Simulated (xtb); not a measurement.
xtb 6.7.1, GFN2-xTB: Mg(k2OAc)(nacnac)(dme), 46 atoms. The geometry is a generated start, not checked to be a minimum at this level.

```yaml
method: GFN2-xTB
"--acc": 1 (default)
"--etemp (K)": 300 (default)
detailed input (--input): "none: ANC optimiser, Lindh (1995) Hessian, microcycle=20, maxdispl=1.0, hlow=0.01 (default)"
basis_functions: 112
valence_electrons: 114
```

The structure is relaxed from this start with --opt LEVEL for the levels crude, sloppy, loose, lax, normal, tight, vtight, extreme, once each. Up to the end of the extreme run atoms move by at most 0.38 Å along an axis.

### Question
What is the loosest level that ends within 5 meV of the extreme run, and how many cycles does it take?

### Answer
normal: 13 cycles against 57, ending 1.2 meV above.

| level | cycles | energy above the extreme run (meV) | gradient norm (eV/Å) |
|---|---|---|---|
| crude | 1 | 8.6 | 0.10 |
| sloppy | 1 | 8.6 | 0.10 |
| loose | 1 | 8.6 | 0.10 |
| lax | 1 | 8.6 | 0.10 |
| normal | 13 | 1.2 | 0.025 |
| tight | 22 | 0.64 | 0.0087 |
| vtight | 47 | 0.012 | 0.0035 |
| extreme | 57 | — | 0.0017 |
